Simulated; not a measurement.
Terminations of the (111) surface of fcc Pt, measured from the surface 'clean 1x1'. Atoms come from or go to: Ag: fcc Ag, Bi: rhombohedral Bi, Ga: alpha gallium, Ge: germanium, Hf: hcp Hf, In: tetragonal indium, Ir: fcc Ir, Os: hcp Os, Pt: fcc Pt, Ru: hcp Ru, Sc: hcp Sc, Zn: hcp Zn. ΔE is the energy of forming the row's surface from that one (negative: more stable at these reservoirs); the vacuum level's shift is aligned on the shared bottom. No zero-point or thermal terms. These are constructed structures in small cells; real faces may alloy, dewet or reconstruct in larger ones, and not all known structures of the face are among them. Slabs of six planes (about 11 Å), with any added layer on top of these, Fermi-Dirac smearing of 0.1 eV. Bottom of the slabs: a bare face, its two planes held. Relaxed from the named starts with such symmetry as they have, on meshes of like density; energies extrapolated to zero smearing; no spin-orbit coupling, no U. Spin-polarised runs, if any, are marked in brackets, and their order is one that fits the cell; the others ran without spin. A dash marks a value that is undefined for that row (no clear gap, or no work function of a gapped slab) or was not read reliably on its mesh.

Method: PBE (plane waves to 420 eV, PAW).

```csv
surface,atoms added per 1x1,ΔE per 1x1 (eV),shift of the vacuum level (eV),work function (eV)
a pseudomorphic layer of Ge in the other hollow,+1 Ge,-0.60,-1.29,4.39
"(√3x√3)R30° surface alloy, Bi on one Pt site of the top plane (3 Bi–Pt bonds broke)","+0.333 Bi, -0.333 Pt",-0.41,-1.74,3.94
a pseudomorphic layer of Zn in the host's stacking,+1 Zn,-0.70,-1.21,4.46
a layer of Ir in place of the third plane,"+1 Ir, -1 Pt",___,-0.11,5.59
a layer of Os in place of the third plane,"+1 Os, -1 Pt",0.11,-0.17,5.55
a pseudomorphic layer of Ga in the other hollow,+1 Ga,-0.81,-1.11,4.57
a layer of Ru in place of the second plane,"-1 Pt, +1 Ru",___,-0.45,5.26
a layer of Hf in place of the second plane,"+1 Hf, -1 Pt",-1.50,-1.20,4.52
a pseudomorphic layer of Ag in the host's stacking,+1 Ag,-0.26,-0.95,4.73
a layer of Sc in place of the third plane,"-1 Pt, +1 Sc",-1.48,0.23,5.95
a pseudomorphic layer of In in the other hollow,+1 In,-0.23,-1.89,3.79
a layer of Ag in place of the second plane,"+1 Ag, -1 Pt",___,0.13,5.81
```

Q: Some entries are withheld; supply them.

A: 
- a layer of Ir in place of the third plane, ΔE per 1x1 (eV): 0.08
- a layer of Ru in place of the second plane, ΔE per 1x1 (eV): 0.05
- a layer of Ag in place of the second plane, ΔE per 1x1 (eV): -0.17
